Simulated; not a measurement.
Surface: Si(100) 2x1 dimer surface, one row of 4 dimers, 5 layers, bottom layer H-capped and fixed, every top atom capped by H; cell 7.7 x 15.3 Å; two neighbouring H replaced by SH; about 5 Å thick over the host's atoms, 24 atoms held; the lower dihydride is canted and the layers over it are shifted sideways by a few tenths of an Å, alike in all states. All values below come from PBE-D3(BJ) (plane waves to 420 eV, PAW). k mesh 2 x 1 x 1. The slab states were run without spin polarisation. Results hold for this slab, coverage and mesh. Each barrier is the saddle point's height over the relaxed start (climbing-image NEB, finished by a saddle search where needed); no vibrational corrections are included. The saddle order is not shown. The ends were relaxed from one prepared geometry each.

Step: H2S attacks the fragment of SiH4 (once exchanged) and H2 forms, starting from the surface left by an earlier step (SiH4 exchanges a ligand with a surface S-H group and H2 forms), after H2 has left.

Start:

```csv
atom,x (Å),y (Å),z (Å)
H(61),4.664,12.272,8.967
S(62),4.812,7.874,9.595
H(65),2.211,7.772,10.080
Si(a0),4.375,9.775,10.544
H(a2),3.975,9.471,11.947
H(a3),5.598,10.622,10.512
H(a4),3.255,10.390,9.781
S(b0),3.464,12.991,11.559
H(b1),2.648,12.758,12.613
H(b2),2.453,12.790,10.680
```

End:

```csv
atom,x (Å),y (Å),z (Å)
H(61),4.598,12.246,8.993
S(62),4.855,7.792,9.560
H(65),2.348,8.100,10.131
Si(a0),5.396,9.647,10.506
H(a2),6.277,9.267,11.641
H(a3),6.107,10.489,9.503
H(a4),0.497,11.277,11.467
S(b0),3.777,10.681,11.456
H(b1),0.312,11.922,11.807
H(b2),3.067,10.884,10.320
```

Problem. Give the geometry at the top of the path.

Solution. 
```
atom    x (Å)  y (Å)  z (Å)
------  -----  -----  -----
H(61)    4.62  12.23   8.97
S(62)    4.80   7.88   9.59
H(65)    2.32   7.91  10.08
Si(a0)   5.04   9.80  10.67
H(a2)    5.30   9.12  11.97
H(a3)    6.07  10.51   9.88
H(a4)    3.48  10.12  10.00
S(b0)    4.37  11.75  11.96
H(b1)    3.52  10.80  10.67
H(b2)    4.71  12.65  11.00
```
It lies 1.57 eV over the start.
